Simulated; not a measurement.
Structures of equal composition on the (111) surface of silicon (Si plane on top): (√3x√3)R30° Bi adatom at H3; (√3x√3)R30° Bi adatom at T4. The slabs share one bottom face, and each structure is named by its start. These are constructed structures in small cells; real faces may alloy, dewet or reconstruct in larger ones, and not all known structures of the face are among them. Slabs of about 13 Å, Fermi-Dirac smearing of 0.025 eV. Bottom of the slabs: H caps. Relaxed from the named starts with such symmetry as they have, on meshes of like density; energies extrapolated to zero smearing; spin only where a row says so; no spin-orbit coupling, no U. Brackets mark spin-polarised runs, whose order is one that fits the cell. Where a second, spin-polarised start was run, the lower counts.

These are PBE (plane waves to 420 eV, PAW) values and carry that method's errors.

Problem. Order them by energy per 1x1 cell (lowest first) at the level PBE.

Solution. (√3x√3)R30° Bi adatom at T4 (0.000 eV), (√3x√3)R30° Bi adatom at H3 (0.158 eV)
